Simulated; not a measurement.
# Pd: tensor shear ε_xy = +0.57 %

Base system: Pd in the fcc (Cu type) structure (space group Fm-3m, No. 225; a = 3.945 Å; relaxed with 0.1 eV smearing). Axes: x, y, z lie along the cube axes.

The change: tensor shear ε_xy = +0.57 % (engineering shear γ = 0.0114), atoms relaxed at fixed cell.

Level of theory: plane-wave PAW DFT at the PBE level (unnamed code 420 eV), no SOC. Γ-centred 29×29×29 mesh, Fermi–Dirac width 0.1 eV.

- Space group = Immm (No. 71) (base Fm-3m (No. 225))
- Shortest interatomic distance = 2.774 Å (base 2.790 Å)
- Energy relative to the base (free energy F) = +0.5 meV/atom
- Band gap = zero (base zero)
- Stress (xx, yy, zz, yz, xz, xy; compression positive) = (0.0, 0.0, 0.0, 0.0, 0.0, -0.8) GPa

Final structure:

```
Pd
1.0
    0.01124     1.97275     1.97275
    1.97275     0.01124     1.97275
    1.98399     1.98399     0.00000
Pd
1
Direct
  0.00000   0.00000   0.00000
```

Cost of the whole job for the changed cell (relaxation, final SCF and bands): very roughly 50 core-seconds.

The cells carry an imposed strain or load. Whether these cells are dynamically stable was not tested. All final runs are without spin polarisation.
